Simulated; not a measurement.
Habitual settings against a tight run: a (001) slab of ZnCu2SnS4 (cut from a parent of space group no. 82; 16 atoms in the cell)

Self-consistent single point.

```
CELL_PARAMETERS angstrom
      5.45898     0.00000     0.00000
      0.00000     5.45898     0.00000
      0.00000     0.00000    23.42650
ATOMIC_POSITIONS crystal
  Zn 0.00000 0.50000 0.35471
  Zn 0.50000 0.00000 0.58570
  Cu 0.00000 0.00000 0.70119
  Cu 0.50000 0.00000 0.35471
  Cu 0.50000 0.50000 0.47021
  Cu 0.00000 0.50000 0.58570
  Sn 0.50000 0.50000 0.70119
  Sn 0.00000 0.00000 0.47021
  S  0.24225 0.23533 0.29881
  S  0.73533 0.25775 0.41062
  S  0.75775 0.76467 0.29881
  S  0.26467 0.74225 0.41062
  S  0.74225 0.73533 0.52980
  S  0.23533 0.75775 0.64160
  S  0.25775 0.26467 0.52980
  S  0.76467 0.24225 0.64160
```

Method of the run: PBE, PAW files (plane waves).

Base settings: basis.ecutwfc = 420 eV; kpoints.mp_grid.grid = 3 3 1; hamiltonian.xc = pbe; hamiltonian.pseudopotentials = {kind: paw} (the program's default PAW files); scf.occupations.method = cold; scf.occupations.width = 0.1 eV; efield.axis = 3; efield.dipole_correction = true.

Tight run (finer mesh or higher cutoff; not a proven limit): basis.ecutwfc: 420 eV → 590 eV; kpoints.mp_grid.grid: 3 3 1 → 5 5 1; scf.convergence.dr2_threshold: default (1e-07 eV) → 1e-09 eV. It gave Fermi level (on the code's own zero) 0.81 eV; largest force (vector length) 1.373 eV/Å.

Quick runs, as changes from the base:
- A: the base itself
- B: basis.ecutwfc: 420 eV → 250 eV
- C: basis.ecutwfc: 420 eV → 250 eV; kpoints.mp_grid.grid: 3 3 1 → 1 1 1; hamiltonian.xc: pbe → lda; scf.occupations.method: cold → gaussian; scf.occupations.width: 0.1 eV → 0.136 eV [LDA (PW92)]
- D: basis.ecutwfc: 420 eV → 210 eV; kpoints.mp_grid.grid: 3 3 1 → 2 2 1; scf.convergence.dr2_threshold: default (1e-07 eV) → 0.001 eV
- E: basis.ecutwfc: 420 eV → 335 eV; kpoints.mp_grid.grid: 3 3 1 → 2 2 1; scf.occupations.method: cold → methfessel_paxton; scf.occupations.width: 0.1 eV → 0.136 eV; scf.convergence.dr2_threshold: default (1e-07 eV) → 0.0001 eV

Energies are extrapolated to zero smearing width, which holds to low order in the width alone.

Dashes: energy of C, another energy zero.

† marks runs with another functional, U, potentials or spin treatment: their distance from the tight run is not a convergence error alone.

The count of work is k-points × plane waves × bands × iterations; it is no time. 

The starting cell comes from a database of computed structures (which also holds hypothetical and non-ambient phases and stackings), without a prior relaxation at this level. The slab is cut from that crystal, and its faces are unrelaxed. Its lattice was rescaled in the plane by a random factor within 2.5 % of one. Spin polarisation is off. In the base run, forces exceed 1 eV/Å. Without a gap this mesh is coarse (it stands for a supercell whose shortest in-plane vector is 16 Å).

```
run  energy less tight (meV/atom)  largest miss in a force vector (eV/Å)  count of work / tight
---  ----------------------------  -------------------------------------  ---------------------
A                             1.3                                  0.105                   0.20
B                           574.8                                  0.231                  0.075
C†                              –                                  1.261                  0.015
D                          2717.2                                  0.395                  0.038
E                            11.6                                  0.144                  0.066
```

Among the runs at the tight run's level, the energy misses run from 1.3 to 2717.2 meV/atom.

Left out of this page: 1 run of the series outside the window shown, repeating another row's setting, or not comparable.

Keys are those of the program.
